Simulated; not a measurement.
# PtSe2, pressure series

The reference is PtSe2 in the CdI2 type structure (space group P-3m1, No. 164; a = 3.731 Å, c = 5.256 Å; layered, stacked along the Cartesian z axis).

Cell and atoms are relaxed at each pressure.

Method: DFT with r2SCAN+rVV10, PAW potentials and a 500 eV plane-wave cutoff, no SOC.

Notes on the quantities. enthalpy: H = E + PV relative to the base's energy.

```json
[
 {"change": "base", "lattice parameter a": "3.731 Å", "band gap": "zero", "enthalpy": "–", "c/a ratio": "1.409"},
 {"change": "pressure −1 GPa", "lattice parameter a": "___", "band gap": "___", "enthalpy": "-0.14 eV/atom", "c/a ratio": "___"},
 {"change": "pressure 0.9 GPa", "lattice parameter a": "3.735 Å", "band gap": "zero", "enthalpy": "+0.12 eV/atom", "c/a ratio": "1.358"},
 {"change": "pressure 2.1 GPa", "lattice parameter a": "3.735 Å", "band gap": "zero", "enthalpy": "+0.27 eV/atom", "c/a ratio": "1.322"},
 {"change": "pressure 4.5 GPa", "lattice parameter a": "3.727 Å", "band gap": "zero", "enthalpy": "+0.56 eV/atom", "c/a ratio": "1.282"},
 {"change": "pressure 9 GPa", "lattice parameter a": "3.707 Å", "band gap": "zero", "enthalpy": "+1.08 eV/atom", "c/a ratio": "1.243"},
 {"change": "pressure 15 GPa", "lattice parameter a": "3.681 Å", "band gap": "zero", "enthalpy": "+1.75 eV/atom", "c/a ratio": "1.213"},
 {"change": "pressure 22.5 GPa", "lattice parameter a": "3.650 Å", "band gap": "zero", "enthalpy": "+2.55 eV/atom", "c/a ratio": "1.189"},
 {"change": "pressure 30 GPa", "lattice parameter a": "3.622 Å", "band gap": "zero", "enthalpy": "+3.32 eV/atom", "c/a ratio": "1.174"}
]
```

Fill in the withheld entries from the trend.


- pressure −1 GPa, lattice parameter a: 3.720 Å
- pressure −1 GPa, band gap: 0.34 eV
- pressure −1 GPa, c/a ratio: 1.516

With Pt present, leaving out spin-orbit coupling can change the band edges. Load acts through the strain it causes; cell and atoms are relaxed under it. No phonon test of stability was made. No other phases were tried under pressure. The final runs are not spin-polarised. The zero or small gap of PtSe2 can change with the level of theory.
